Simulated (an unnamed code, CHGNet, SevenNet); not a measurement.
**PbI2 (R-3m, No. 166, 6 atoms in the primitive cell; a and c are those of the hexagonal cell with 18 atoms; start COD 9009143): properties by level of theory**

```csv
level (code),equilibrium lattice constant a (Å),lattice parameter c (Å)
CHGNet 0.3.0,___,47.589
CHGNet-r²SCAN,4.595,45.003
SevenNet-0,___,47.621
PBE-D3(BJ) (unnamed code),4.556,___
r²SCAN (unnamed code),___,___
```

Complete the blanks.


- CHGNet 0.3.0, equilibrium lattice constant a (Å): 4.648
- SevenNet-0, equilibrium lattice constant a (Å): 4.677
- PBE-D3(BJ) (unnamed code), lattice parameter c (Å): 42.024
- r²SCAN (unnamed code), equilibrium lattice constant a (Å): 4.628
- r²SCAN (unnamed code), lattice parameter c (Å): 43.933

Caveats: PbI2 is layered, and the potentials trained on PBE and PBE+U data without a dispersion correction stretch c, the stacking direction, far more than a against PBE-D3(BJ) (CHGNet 0.3.0, SevenNet-0); the relaxation could not lower the start's symmetry, so the cell can be a saddle point above a distorted one (CHGNet 0.3.0, CHGNet-r²SCAN, SevenNet-0, PBE-D3(BJ)). The unnamed code's density-functional and Hartree–Fock values are scalar-relativistic unless marked +SOC, with PAW data made under PBE.

Computed values are for the static lattice.
